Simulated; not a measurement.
**Several settings converged on HfGeTe (P4mm, 6 atoms in the cell)**

```
CELL_PARAMETERS angstrom
      3.74425     0.00000     0.00000
      0.00000     3.74425     0.00000
      0.00000     0.00000    10.17541
ATOMIC_POSITIONS crystal
  Hf 0.00000 0.50000 0.79650
  Hf 0.50000 0.00000 0.20841
  Ge 0.00000 0.00000 0.00000
  Ge 0.50000 0.50000 0.00000
  Te 0.50000 0.00000 0.66020
  Te 0.00000 0.50000 0.33980
```

Base method: PBEsol, default PAW files made with PBE (plane waves).

Base settings: basis.ecutwfc = 420 eV; kpoints.mp_grid.grid = 5 5 2; hamiltonian.xc = pbesol; hamiltonian.pseudopotentials = {kind: paw} (the program's default PAW files); scf.occupations.method = gaussian; scf.occupations.width = 0.1 eV.

The count of work is k-points × plane waves × bands × iterations; it is no time. Core times come from one kind of shared machine, to one figure; runs under 30 s give none.

**The cutoff for other potential files**

Level: DFT, PBEsol, plane waves, harder PAW files (source: dft) made with PBE.

In this ladder: hamiltonian.pseudopotentials = {kind: paw, source: dft}.

The second cell is the first with its lattice scaled by 0.98.

The mesh stays at the base's, so the ladder's end is converged at best in this setting alone.

The first pressure column holds the program's estimate of the finite-basis (Pulay) stress, which hides part of the cutoff error; the other is without it.

Only quantities that move along the ladder and can be compared are tabulated.

```csv
basis.ecutwfc,free energy less the last step's (meV/atom),energy of the compressed cell less the first (meV/atom),pressure (GPa),pressure without the Pulay estimate (GPa),largest difference of a force vector from the last step's (eV/Å),count of work / last,core time / last (rough)
370 eV,6754.95,-26.06,-3.12,-202.63,0.126,0.11,–
450 eV,1536.95,1.15,-2.63,-63.47,0.020,0.14,–
575 eV,97.85,2.36,-2.60,-8.89,0.004,0.21,–
695 eV,3.10,1.12,-2.60,-2.91,0.001,0.27,–
820 eV,0.56,1.05,-2.61,-2.61,0.000,0.35,0.4
985 eV,0.31,1.05,-2.61,-2.61,0.000,0.47,0.5
1230 eV,0.17,1.05,-2.61,-2.61,0.000,0.65,0.7
1640 eV,0.00,1.05,-2.61,-2.61,0.000,1.0,1
```

Coarsest basis.ecutwfc that holds the energy of the compressed cell less the first within 0.5 meV/atom of the last step, with all finer ones: 695 eV, at 0.27 of the last step's count of work; the step before is off by 1.3 meV/atom.

Coarsest basis.ecutwfc that holds the pressure within 0.1 GPa of the last step, with all finer ones: 450 eV, at 0.14 of the last step's count of work; the step before is off by 0.51 GPa.

Coarsest basis.ecutwfc that holds the forces within 0.005 eV/Å of the last step, with all finer ones: 575 eV, at 0.21 of the last step's count of work; the step before is off by 0.020 eV/Å.

The energy difference between the two cells stays within 1 meV/atom of the last step's from 695 eV on, the total only from 820 eV on: much of the error is common to both cells and cancels.

At the lowest cutoff the pressure without the Pulay estimate lies 200 GPa under the last step's, the usual sign of Pulay stress in an incomplete plane-wave basis.

**The density cutoff**

The second cell is the first with its lattice scaled by 0.98.

The mesh stays at the base's, so the ladder's end is converged at best in this setting alone.

Only quantities that move along the ladder and can be compared are tabulated.

| basis.ecutrho_ratio | free energy less the last step's (meV/atom) | energy of the compressed cell less the first (meV/atom) | pressure (GPa) |
|---|---|---|---|
| 2 | -9.59 | 1.14 | -2.28 |
| 3 | -0.21 | 0.65 | -2.64 |
| 4 | 0.00 | 0.63 | -2.65 |
| 5 | 0.00 | 0.63 | -2.65 |
| 6 | 0.00 | 0.63 | -2.65 |
| 8 | 0.00 | 0.63 | -2.65 |
| 10 | 0.00 | 0.63 | -2.65 |
| 12 | 0.00 | 0.63 | -2.65 |
| 16 | 0.00 | 0.63 | -2.65 |

Coarsest basis.ecutrho_ratio that holds the energy of the compressed cell less the first within 0.2 meV/atom of the last step, with all finer ones: 3; the step before is off by 0.51 meV/atom.

Coarsest basis.ecutrho_ratio that holds the free energy within 5 meV/atom of the last step, with all finer ones: 3; the step before is off by 9.6 meV/atom.

Coarsest basis.ecutrho_ratio that holds the pressure within 0.1 GPa of the last step, with all finer ones: 3; the step before is off by 0.36 GPa.

The energy difference between the two cells stays within 1 meV/atom of the last step's from 2 on, the total only from 3 on: much of the error is common to both cells and cancels.

**The relaxed cell against the cutoff**

On HfGeTe (P4/nmm, 6 atoms in the cell): atoms on their sites.

In this ladder: relax = cell and atoms.

The mesh stays at the base's, so the ladder's end is converged at best in this setting alone.

Only quantities that move along the ladder and can be compared are tabulated.

```csv
basis.ecutwfc,relaxed volume (Å³/atom),relaxation steps,core time / last (rough)
295 eV,22.062,33,1
355 eV,22.045,10,0.4
420 eV,22.042,8,0.5
505 eV,22.041,8,0.6
630 eV,22.026,8,0.7
840 eV,22.026,8,1
```

Coarsest basis.ecutwfc that holds the relaxed volume within 0.022 Å³/atom of the last step, with all finer ones: 355 eV, at about 0.4 of the last step's time; the step before is off by 0.036 Å³/atom.

On the base run: the starting cell comes from a database of computed structures (which also holds hypothetical and non-ambient phases and stackings), without a prior relaxation at this level. Its lattice was rescaled by up to half a per cent. One atom was moved a little off its site on purpose. Without a gap this mesh is coarse (it stands for a supercell whose shortest vector is 19 Å).

Left out of this page: 1 run of the series failed or unconverged; 1 run of the series stopped by limits of time or memory.

Keys are those of the program.
